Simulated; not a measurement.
Take a 20-atom supercell of BaTiO3 in the cubic perovskite structure (space group Pm-3m, No. 221) at its relaxed geometry as the base.

```yaml
crystal:
  lattice:
    - [3.96988, -3.96988, -3.96988]
    - [-3.96988, 3.96988, -3.96988]
    - [3.96988, 3.96988, 3.96988]
  atoms:
    - { symbol: Ba, position: [0.50000, 0.50000, 0.00000] }
    - { symbol: Ba, position: [0.00000, 0.00000, 0.00000] }
    - { symbol: Ba, position: [0.00000, 0.50000, 0.50000] }
    - { symbol: Ba, position: [0.50000, 0.00000, 0.50000] }
    - { symbol: Ti, position: [0.50000, 0.50000, 0.50000] }
    - { symbol: Ti, position: [0.00000, 0.00000, 0.50000] }
    - { symbol: Ti, position: [0.00000, 0.50000, 0.00000] }
    - { symbol: Ti, position: [0.50000, 0.00000, 0.00000] }
    - { symbol: O, position: [0.25000, 0.50000, 0.25000] }
    - { symbol: O, position: [0.75000, 0.00000, 0.25000] }
    - { symbol: O, position: [0.75000, 0.50000, 0.75000] }
    - { symbol: O, position: [0.25000, 0.00000, 0.75000] }
    - { symbol: O, position: [0.75000, 0.75000, 0.50000] }
    - { symbol: O, position: [0.25000, 0.25000, 0.50000] }
    - { symbol: O, position: [0.25000, 0.75000, 0.00000] }
    - { symbol: O, position: [0.75000, 0.25000, 0.00000] }
    - { symbol: O, position: [0.50000, 0.25000, 0.25000] }
    - { symbol: O, position: [0.00000, 0.75000, 0.25000] }
    - { symbol: O, position: [0.00000, 0.25000, 0.75000] }
    - { symbol: O, position: [0.50000, 0.75000, 0.75000] }
```

Calculations: PBEsol, no spin-orbit coupling.

Before the change:

* **Mean distance from the defect site to its nearest host atoms**: 1.98 Å

Now apply this change: one Ti atom is replaced by Hf, atoms relaxed at fixed cell, starting from a slightly rattled geometry.

Tabulated Pauling electronegativity and covalent radius: Ti 1.54, 1.60 Å; Hf 1.30, 1.75 Å.

Q: Predict the new largest displacement of a host atom from its site in the perfect cell and mean distance from the defect site to its nearest host atoms.

A: The largest displacement of a host atom from its site in the perfect cell is 0.12 Å; the mean distance from the defect site to its nearest host atoms grows by 0.060 Å to 2.05 Å.

The cell is small, so the values are those of an ordered compound at a high defect concentration; dilute-limit values will differ. Seeded moments were not kept for Hf on a Ti site. Spin-polarised in the final run: Hf on a Ti site; the other runs are not. Many cubic perovskites are stable only at high temperature; here the pure host was held at its cubic sites, while the cell with Hf was free to distort and relaxed to a polar structure (space group R3m). The largest displacement therefore includes the polar distortion to which cubic BaTiO3 is itself prone, and is not due to the size of Hf alone. The defect cell is spin-polarised and ends with 0.0 μB. This is not the structure that BaTiO3 has at room temperature and ambient pressure.
